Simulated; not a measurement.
What Re → Pb does to Re

Take Re in the hcp (Mg type) structure (space group P6_3/mmc, No. 194; a = 2.775 Å, c = 4.483 Å) as the base.

One thing is altered: full substitution Re → Pb, then cell and atoms are relaxed.

Calculations: PBE (PAW; 420 eV plane waves; scalar-relativistic without spin-orbit coupling), earlier PAW set. Settings: 15×15×8 k-points, 0.05 eV Fermi–Dirac smearing, for the changed cell.

The volume per atom increases by 16.895 Å³ (14.95 Å³ → 31.85 Å³) and the density decreases by 9.88 g/cm³, from 20.68 g/cm³ to 10.80 g/cm³. The lattice parameter a increases by 77.14 pm, from 277.5 pm to 354.7 pm and the c/a ratio rises by 0.0332 (1.615 → 1.649). The shortest interatomic distance increases by 79.13 pm (275.5 pm → 354.7 pm) and the band gap remains zero.

Final structure:

```yaml
crystal:
  lattice:
    - [3.54659, 0.00000, 0.00000]
    - [-1.77330, 3.07144, 0.00000]
    - [0.00000, 0.00000, 5.84681]
  atoms:
    - { symbol: Pb, position: [0.33333, 0.66667, 0.75000] }
    - { symbol: Pb, position: [0.66667, 0.33333, 0.25000] }
```

No phonon test of stability was made. The final runs are not spin-polarised. This is not the structure that Pb has at room temperature and ambient pressure.
